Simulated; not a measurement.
Consider the energy change on adding H to slab B from H2 (gas). Reaction: cell B + 1/2 H2 (gas) → cell A. Negative: the products are lower in energy.

Cell A: a slab of Cu (fcc, Fm-3m) cut along (111), 38 atoms, hexagonal cell of 7.70 Å (51.3 Å²), symmetry P3m1, 9.6 Å thick under 16 Å of vacuum, in-plane vectors held at the crystal's; planes from bottom to top: Cu9 × 4 | Cu | H, its two faces unlike (dipole correction applied); added, foreign or displaced atoms, above the top plane: CuH bound through Cu to 3 Cu at 2.44 Å; against B it holds H more, on a cell with nine atoms a plane; spin state with PBE: run without spin, k-point mesh 6×6×1.
```
Cu37H
1.0
    7.70007     0.00000     0.00000
    3.85004     6.66846     0.00000
    0.00000     0.00000    25.75125
Cu H
37 1
Direct
  0.00006   0.00006   0.31213
  0.33322   0.00006   0.31213
  0.66678   0.99977   0.31232
  0.00006   0.33322   0.31213
  0.33323   0.33323   0.31219
  0.66688   0.33323   0.31219
  0.99977   0.66678   0.31232
  0.33323   0.66688   0.31219
  0.66678   0.66678   0.31232
  0.11111   0.11111   0.39259
  0.44447   0.11085   0.39266
  0.77801   0.11085   0.39266
  0.11085   0.44447   0.39266
  0.44444   0.44444   0.39246
  0.77801   0.44447   0.39266
  0.11085   0.77801   0.39266
  0.44447   0.77801   0.39266
  0.77778   0.77778   0.39299
  0.88863   0.22235   0.47289
  0.22235   0.22235   0.47289
  0.55567   0.22199   0.47285
  0.88884   0.55565   0.47350
  0.22199   0.55567   0.47285
  0.55567   0.55567   0.47285
  0.88884   0.88884   0.47350
  0.22235   0.88863   0.47289
  0.55565   0.88884   0.47350
  0.00021   0.00021   0.55317
  0.33291   0.00021   0.55317
  0.66638   0.00057   0.55409
  0.00021   0.33291   0.55317
  0.33224   0.33224   0.55341
  0.66885   0.33224   0.55341
  0.00057   0.66638   0.55409
  0.33224   0.66885   0.55341
  0.66638   0.66638   0.55409
  0.44444   0.44444   0.62829
  0.44444   0.44444   0.68681
```

Cell B: a slab of Cu (fcc, Fm-3m) cut along (111), 37 atoms, hexagonal cell of 7.70 Å (51.3 Å²), symmetry P3m1, 8.1 Å thick under 16 Å of vacuum, in-plane vectors held at the crystal's; planes from bottom to top: Cu9 × 4 | Cu, its two faces unlike (dipole correction applied); added, foreign or displaced atoms, above the top plane: Cu bound to 3 Cu at 2.39 Å; spin state with PBE: run without spin, k-point mesh 6×6×1.
```
CELL_PARAMETERS angstrom
      7.70007     0.00000     0.00000
      3.85004     6.66846     0.00000
      0.00000     0.00000    24.24509
ATOMIC_POSITIONS crystal
  Cu 0.00008 0.00008 0.33147
  Cu 0.33317 0.00008 0.33147
  Cu 0.66674 0.99986 0.33172
  Cu 0.00008 0.33317 0.33147
  Cu 0.33324 0.33324 0.33149
  Cu 0.66686 0.33324 0.33149
  Cu 0.99986 0.66674 0.33172
  Cu 0.33324 0.66686 0.33149
  Cu 0.66674 0.66674 0.33172
  Cu 0.11111 0.11111 0.41714
  Cu 0.44455 0.11063 0.41695
  Cu 0.77816 0.11063 0.41695
  Cu 0.11063 0.44455 0.41695
  Cu 0.44444 0.44444 0.41673
  Cu 0.77816 0.44455 0.41695
  Cu 0.11063 0.77816 0.41695
  Cu 0.44455 0.77816 0.41695
  Cu 0.77778 0.77778 0.41749
  Cu 0.88799 0.22267 0.50228
  Cu 0.22267 0.22267 0.50228
  Cu 0.55561 0.22211 0.50201
  Cu 0.88879 0.55575 0.50310
  Cu 0.22211 0.55561 0.50201
  Cu 0.55561 0.55561 0.50201
  Cu 0.88879 0.88879 0.50310
  Cu 0.22267 0.88799 0.50228
  Cu 0.55575 0.88879 0.50310
  Cu 0.00021 0.00021 0.58767
  Cu 0.33291 0.00021 0.58767
  Cu 0.66637 0.00059 0.58897
  Cu 0.00021 0.33291 0.58767
  Cu 0.33122 0.33122 0.58766
  Cu 0.67090 0.33122 0.58766
  Cu 0.00059 0.66637 0.58897
  Cu 0.33122 0.67090 0.58766
  Cu 0.66637 0.66637 0.58897
  Cu 0.44444 0.44444 0.66423
```

Reference: an isolated H2 molecule (singlet) in a box of 11 × 11 × 13 Å.

Computed with an electronic-structure code (plane waves, PAW), the program's default PAW set, cutoff 420 eV, 500 eV for r2SCAN. The structures are at rest with PBE, within the held lattices; other levels are single points on them. Neutral cells; Fermi-Dirac smearing of at most 0.10 eV in the solids, energies taken to zero width. The lattices are those relaxed with PBE, so at other levels the solids can be strained, which adds to the spread. Larger cells are relaxed from a start prepared with the learned potential CHGNet, on a coarser mesh till forces fall under 0.03 eV/Å, which some starts already meet. A dispersion term (D3(BJ), or D4 for r2SCAN) was computed beside these levels and is taken off wherever the name lacks it. No zero-point or thermal terms. No structure search was made; lower ones may exist. Values are for these cell sizes. Cell A has symmetry P3m1 and got no random move, so less symmetric positions, which may lie lower, weren't tried. Cell B has symmetry P3m1 and got no random move, so less symmetric positions, which may lie lower, weren't tried.

**Question.** Predict the value from PBE.

**Answer.** 0.36 eV, for cell B + 1/2 H2 (gas) → cell A.

**Question.** List the value at the remaining levels and say how far they part.

**Answer.** 
| Functional | value (eV) | less PBE |
|---|---|---|
| r2SCAN | 0.33 | -0.03 |

The levels span only 0.03 eV, too little to tell them apart.

The program is a code for electronic structure.
